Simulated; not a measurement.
**Rh: stress against strain**

Rh (fcc, Fm-3m, 13.520 Å³/atom at rest, cube axes along x, y and z) under a strain ε along a cube axis (axis z), the other axes held. PBEsol in a plane-wave DFT program (PAW, default set), 420 eV, 30×30×30 Γ-centred mesh, Fermi-Dirac smearing 0.10 eV; ions are relaxed within the symmetry of each cell. Stress is positive for a compressed cell.

Here s stands for strain and y for stress zz.

| strain (%) | stress zz (GPa) |
|---|---|
| -1.50 | 7.33 |
| -1.00 | 4.81 |
| -0.50 | 2.37 |
| 0.00 | 0.00 |
| 0.50 | -2.29 |
| 1.00 | -4.51 |
| 1.50 | -6.65 |
| 3.00 | ? |

Taking a straight line for y over the 7 complete rows: Means: s 0, y 0.151. About the means, the sum of products is -32.620 and the sum of squares of s is 7.0000; the slope is their ratio. Least squares gives y = 0.151 - 4.6600·s. Residuals (row less fit): 0.189, -0.001, -0.111, -0.151, -0.111, -0.001, 0.189; standard error 0.154 (degrees of freedom: 5). The slope gives the elastic constant C11 = 466 ± 6 GPa.

Question: Estimate the missing y (s = 3.00); what did the run itself give?

Answer: y = 0.151 - 4.6600 × 3.0 = -13.829 GPa. The calculation gives -12.65 GPa, 1.179 GPa above the prediction (5.9 % of the range of y in the table). The row lies outside the fitted rows, so this is an extrapolation. From the scatter of the fitted rows alone, a prediction at this place has a standard error of 0.240 GPa, so the miss is 4.9 times that.

One order more, fitted to all 13 runs of the series, follows each within 0.01, so the miss is the next term of a smooth law. In a metal these values are sensitive to mesh and smearing; energies are taken to zero smearing, stresses follow the free energy. Rows are the converged runs of the series near zero and its far end; series whose fitted rows scatter by over a few per cent of the range, as at a crossing or softening among them, aren't shown in this form. Most that stay on the fit to the last digits aren't either.
